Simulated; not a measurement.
Consider a (110) superlattice of 7 layers of CdSe and 7 of CuI (both in the zinc blende type), in-plane lattice that of CdSe; the cell holds Cd7Se7Cu7I7 (CdSe held in this type, which need not be the stable form).

Computed with PBE (plane waves to 420 eV, PAW). No spin–orbit coupling; PBE gaps are too small against experiment; with elements this heavy it can move edges by tenths of an eV. Its k-point mesh 6×4×1, Fermi–Dirac width 0.01 eV.

Predict its period and gap.


| Property | Result |
|---|---|
| period | 30.20 Å |
| in-plane lattice vector | 4.382 Å |
| strain of bulk CuI held on this lattice, in plane and along the normal | +1.92 and +1.89 %, then -1.56 % |
| PBE gap of the superlattice over the mesh and listed points off it | 0.08 eV |
